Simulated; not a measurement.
System: MgO₂H₂ (P-3m1, No. 164). Method: PBE-D3(BJ) (PAW).

Run with plane-wave cutoff 500 eV, 18×18×8 k mesh (along the axes of the cell as run), Fermi–Dirac smearing 0.05 eV, scalar-relativistic PAW data made under PBE.

Cell (relaxed at this level):

```xyz
5
Lattice="1.5792 -2.7352 0.0000 1.5792 2.7352 0.0000 0.0000 0.0000 4.6111" Properties=species:S:1:pos:R:3 pbc="T T T"
Mg     0.0000     0.0000     0.0000
H      1.5792     0.9117     2.0095
H      1.5792    -0.9117     2.6016
O      1.5792     0.9117     1.0408
O      1.5792    -0.9117     3.5703
```

**Question.** Predict the band gap.

**Answer.** 
* **band gap**: 4.51 eV (on the SCF k mesh)

Static lattice: no zero-point or thermal effects.

Computing time: around 70 core-seconds (rough).
